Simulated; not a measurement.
TlBiS2: stress against strain

TlBiS2 (R-3m, 27.856 Å³/atom and stress up to 0.01 GPa in the relaxed cell, c along z) under an equal strain ε in the (0001) plane with the normal axis free, as in a coherent film. PBE in a plane-wave DFT program (PAW, default set), 420 eV, 9×9×9 Γ-centred mesh, Fermi-Dirac smearing 0.05 eV; ions are relaxed, or left where forces stay under 0.02 eV/Å, within the symmetry of each cell. Stress is positive for a compressed cell.

Here s stands for strain and y for stress xx.

```
strain (%)  stress xx (GPa)
----------  ---------------
-1.20                  0.90
-0.60                  0.44
0.00                   0.00
0.60                  -0.44
1.20                  -0.85
3.00                      ?
```

Fit y against s with a straight line, and predict the withheld value at s = 3.00.

Means: s 0, y 0.010. About the means, the sum of products is -2.6280 and the sum of squares of s is 3.6000; the slope is their ratio. Least squares gives y = 0.010 - 0.7300·s. Residuals (row less fit): 0.014, -0.008, -0.010, -0.012, 0.016; standard error 0.016 (degrees of freedom: 3). The slope gives the biaxial elastic modulus of this plane = 73.0 ± 0.8 GPa (± standard error of the fit, which holds the terms cut off). At the withheld row, y = 0.010 - 0.7300 × 3.0 = -2.180 GPa. The calculation gives -2.03 GPa, 0.150 GPa above the prediction (5.1 % of the range of y in the table). The row lies outside the fitted rows, so this is an extrapolation. From the scatter of the fitted rows alone, a prediction at this place has a standard error of 0.031 GPa, so the miss is 4.8 times that.

A polynomial of degree 2 through the 10 other runs of the series gives -2.03 there, so most of the miss is curvature that the fit leaves out. The start is a measured cell from the literature; how it stands against other phases or cation orders wasn't checked. Spin-orbit coupling is left out, which can shift these values for the heavy elements here. Rows are the converged runs of the series near zero and its far end, less any whose ions stayed unrelaxed beside relaxed ones; series whose fitted rows scatter by over a few per cent of the range, as at a crossing or softening among them, aren't shown in this form. Most that stay on the fit to the last digits aren't either.
